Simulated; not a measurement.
We look at the energy of one form of C over another. The value is E(A) − E(B), in meV per atom.

A: C (fcc, Fm-3m), 1 atom in the cell; this is a structure built by hand that this text hasn't matched to a measured one, k-point mesh 18×18×18 on the run's own vectors.
```xyz
1
Lattice="0.0000 1.5533 1.5533 1.5533 0.0000 1.5533 1.5533 1.5533 0.0000" Properties=species:S:1:pos:R:3 pbc="T T T"
C      0.0000     0.0000     0.0000
```

B: C (diamond, Fd-3m), 2 atoms in the cell, k-point mesh 16×16×16 on the run's own vectors.
```xyz
2
Lattice="0.0000 1.7785 1.7785 1.7785 0.0000 1.7785 1.7785 1.7785 0.0000" Properties=species:S:1:pos:R:3 pbc="T T T"
C      0.0000     0.0000     0.0000
C      0.8893     0.8893     0.8893
```

All numbers come from an electronic-structure code, plane waves with PAW, its PAW set soft_1, cutoff 420 eV, 500 eV for r2SCAN. The structures are at rest with PBE+D3(BJ); other levels are single points on them. Neutral cells; Fermi-Dirac smearing of at most 0.05 eV in the solids, energies taken to zero width. The lattices are those relaxed with PBE+D3(BJ), so at other levels the solids can be strained, which adds to the spread. A dispersion term (D3(BJ), or D4 for r2SCAN) was computed beside these levels and is taken off wherever the name lacks it. Nuclei at rest; no vibrational terms. No phonons were computed, so the higher form may be unstable once its symmetry is let go.

Question: What is the computed value (r2SCAN+D4)?

Answer: 4708 meV/atom for A less B, so C (diamond, Fd-3m) (B) lies lower.

Question: List the value at the remaining levels and say how far they part.

Answer: 
```tsv
Functional	value (meV/atom)	less r2SCAN+D4
PBE	4437	-271
PBE+D3(BJ)	4407	-301
```

The levels span 301 meV/atom, from PBE+D3(BJ) (4407) to r2SCAN+D4 (4708).
